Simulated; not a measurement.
Start of a relaxation of an H-capped GaSb nanowire along [111], 14 atoms a period besides the caps:

```
CELL_PARAMETERS angstrom
     19.50000     0.00000     0.00000
      0.00000    18.50000     0.00000
      0.00000     0.00000    10.77336
ATOMIC_POSITIONS crystal
  Ga 0.37389 0.50000 0.33333
  Sb 0.37389 0.50000 0.58333
  Ga 0.43900 0.38113 0.66667
  Sb 0.43900 0.38113 0.91667
  Ga 0.43900 0.61887 0.66667
  Sb 0.43900 0.61887 0.91667
  Ga 0.50411 0.50000 0.00000
  Sb 0.50411 0.50000 0.25000
  Ga 0.56922 0.38113 0.33333
  Sb 0.56922 0.38113 0.58333
  Ga 0.56922 0.61887 0.33333
  Sb 0.56922 0.61887 0.58333
  Ga 0.63433 0.50000 0.66667
  Sb 0.63433 0.50000 0.91667
  H  0.33618 0.56885 0.28507
  H  0.33618 0.43115 0.28507
  H  0.29025 0.50000 0.63686
  H  0.40129 0.31228 0.61840
  H  0.35536 0.38113 0.97019
  H  0.48082 0.30478 0.97019
  H  0.40129 0.68772 0.61840
  H  0.35536 0.61887 0.97019
  H  0.48082 0.69522 0.97019
  H  0.64464 0.38113 0.28507
  H  0.53151 0.31228 0.28507
  H  0.61104 0.30478 0.63686
  H  0.64464 0.61887 0.28507
  H  0.53151 0.68772 0.28507
  H  0.61104 0.69522 0.63686
  H  0.70975 0.50000 0.61840
  H  0.67615 0.42365 0.97019
  H  0.67615 0.57635 0.97019
```

Level of theory: PBE (plane waves to 420 eV, PAW). Mesh 1×1×4. No spin polarisation. One-dimensional cell, images about 11 Å apart. An idealised model, cut from the bulk lattice. Values not marked SOC lack spin–orbit coupling. Fermi–Dirac width 0.02 eV. Atoms and the period are free.

What does it relax into, and how much energy is released?

The free energy falls by 1.222 eV a period.

```
CELL_PARAMETERS angstrom
     19.50000     0.00000     0.00000
      0.00000    18.50000     0.00000
      0.00000     0.00000    10.77681
ATOMIC_POSITIONS crystal
  Ga 0.36805 0.50000 0.32172
  Sb 0.37962 0.50000 0.57463
  Ga 0.43799 0.37929 0.65679
  Sb 0.44377 0.38985 0.90848
  Ga 0.43799 0.62071 0.65679
  Sb 0.44377 0.61015 0.90848
  Ga 0.50410 0.50000 0.03216
  Sb 0.50411 0.50000 0.27474
  Ga 0.57214 0.37581 0.32172
  Sb 0.56635 0.38637 0.57463
  Ga 0.57214 0.62419 0.32172
  Sb 0.56635 0.61363 0.57463
  Ga 0.63634 0.50000 0.65679
  Sb 0.62477 0.50000 0.90848
  H  0.33628 0.57482 0.28646
  H  0.33628 0.42518 0.28646
  H  0.30021 0.50000 0.64334
  H  0.39874 0.30762 0.62680
  H  0.36359 0.38111 0.97107
  H  0.47668 0.31229 0.97107
  H  0.39874 0.69238 0.62680
  H  0.36359 0.61889 0.97107
  H  0.47668 0.68771 0.97107
  H  0.64950 0.38421 0.28647
  H  0.52656 0.30939 0.28645
  H  0.60606 0.31388 0.64334
  H  0.64950 0.61579 0.28647
  H  0.52656 0.69061 0.28645
  H  0.60606 0.68612 0.64334
  H  0.71485 0.50000 0.62680
  H  0.67204 0.43118 0.97106
  H  0.67204 0.56882 0.97106
```
